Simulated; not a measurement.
## (SrTiO3)9/(BaTiO3)1 cubic perovskite (001) superlattice on KTaO3 (BaTiO3 held in this type, which need not be the stable form; untilted and non-polar, as the cell's symmetry holds it, where a distortion can lie lower)

A (001) superlattice of 9 unit cells of SrTiO3 and 1 of BaTiO3 (both in the cubic perovskite type), in-plane lattice that of KTaO3; the cell holds Sr9O30Ti10Ba1 (BaTiO3 held in this type, which need not be the stable form; untilted and non-polar, as the cell's symmetry holds it, where a distortion can lie lower).

Levels used, each named beside its values: PBE (plane waves to 420 eV, PAW); HSE06 (plane waves to 420 eV, PAW). Geometries and values that name no level are of the first. Spin–orbit coupling is left out; the runs are not spin-polarised; PBE gaps are too small against experiment. Its k-point mesh 6×6×1, Fermi–Dirac width 0.01 eV. HSE06 ran on meshes of its own (4×4×1); its edges and gaps are taken over the mesh and over extra points off it, mostly where PBE has its edges.

| Quantity | Value |
|---|---|
| period | 38.97 Å |
| in-plane lattice vector | 4.025 Å |
| strain of bulk SrTiO3 held on this lattice, in plane and along the normal | +2.24 %, then -1.30 % |
| PBE gap of the superlattice over the mesh and listed points off it | 1.72 eV |
| HSE06 gap of the superlattice over the mesh and listed points off it | 3.12 eV |

```yaml
crystal:
  lattice:
    - [4.02460, 0.00000, 0.00000]
    - [0.00000, 4.02460, 0.00000]
    - [0.00000, 0.00000, 38.97232]
  atoms:
    - { symbol: Sr, position: [0.00000, 0.00000, 0.99957] }
    - { symbol: O, position: [0.50000, 0.50000, 0.99952] }
    - { symbol: Ti, position: [0.50000, 0.50000, 0.04940] }
    - { symbol: O, position: [0.50000, 0.00000, 0.04942] }
    - { symbol: O, position: [0.00000, 0.50000, 0.04942] }
    - { symbol: Sr, position: [0.00000, 0.00000, 0.09920] }
    - { symbol: O, position: [0.50000, 0.50000, 0.09921] }
    - { symbol: Ti, position: [0.50000, 0.50000, 0.14906] }
    - { symbol: O, position: [0.50000, 0.00000, 0.14906] }
    - { symbol: O, position: [0.00000, 0.50000, 0.14906] }
    - { symbol: Sr, position: [0.00000, 0.00000, 0.19889] }
    - { symbol: O, position: [0.50000, 0.50000, 0.19890] }
    - { symbol: Ti, position: [0.50000, 0.50000, 0.24874] }
    - { symbol: O, position: [0.50000, 0.00000, 0.24874] }
    - { symbol: O, position: [0.00000, 0.50000, 0.24874] }
    - { symbol: Sr, position: [0.00000, 0.00000, 0.29857] }
    - { symbol: O, position: [0.50000, 0.50000, 0.29858] }
    - { symbol: Ti, position: [0.50000, 0.50000, 0.34841] }
    - { symbol: O, position: [0.50000, 0.00000, 0.34841] }
    - { symbol: O, position: [0.00000, 0.50000, 0.34841] }
    - { symbol: Sr, position: [0.00000, 0.00000, 0.39825] }
    - { symbol: O, position: [0.50000, 0.50000, 0.39825] }
    - { symbol: Ti, position: [0.50000, 0.50000, 0.44809] }
    - { symbol: O, position: [0.50000, 0.00000, 0.44809] }
    - { symbol: O, position: [0.00000, 0.50000, 0.44809] }
    - { symbol: Sr, position: [0.00000, 0.00000, 0.49793] }
    - { symbol: O, position: [0.50000, 0.50000, 0.49793] }
    - { symbol: Ti, position: [0.50000, 0.50000, 0.54777] }
    - { symbol: O, position: [0.50000, 0.00000, 0.54777] }
    - { symbol: O, position: [0.00000, 0.50000, 0.54777] }
    - { symbol: Sr, position: [0.00000, 0.00000, 0.59762] }
    - { symbol: O, position: [0.50000, 0.50000, 0.59761] }
    - { symbol: Ti, position: [0.50000, 0.50000, 0.64745] }
    - { symbol: O, position: [0.50000, 0.00000, 0.64745] }
    - { symbol: O, position: [0.00000, 0.50000, 0.64745] }
    - { symbol: Sr, position: [0.00000, 0.00000, 0.69731] }
    - { symbol: O, position: [0.50000, 0.50000, 0.69729] }
    - { symbol: Ti, position: [0.50000, 0.50000, 0.74710] }
    - { symbol: O, position: [0.50000, 0.00000, 0.74709] }
    - { symbol: O, position: [0.00000, 0.50000, 0.74709] }
    - { symbol: Sr, position: [0.00000, 0.00000, 0.79693] }
    - { symbol: O, position: [0.50000, 0.50000, 0.79699] }
    - { symbol: Ti, position: [0.50000, 0.50000, 0.84667] }
    - { symbol: O, position: [0.50000, 0.00000, 0.84601] }
    - { symbol: O, position: [0.00000, 0.50000, 0.84601] }
    - { symbol: Ba, position: [0.00000, 0.00000, 0.89825] }
    - { symbol: O, position: [0.50000, 0.50000, 0.89825] }
    - { symbol: Ti, position: [0.50000, 0.50000, 0.94983] }
    - { symbol: O, position: [0.50000, 0.00000, 0.95050] }
    - { symbol: O, position: [0.00000, 0.50000, 0.95050] }
```
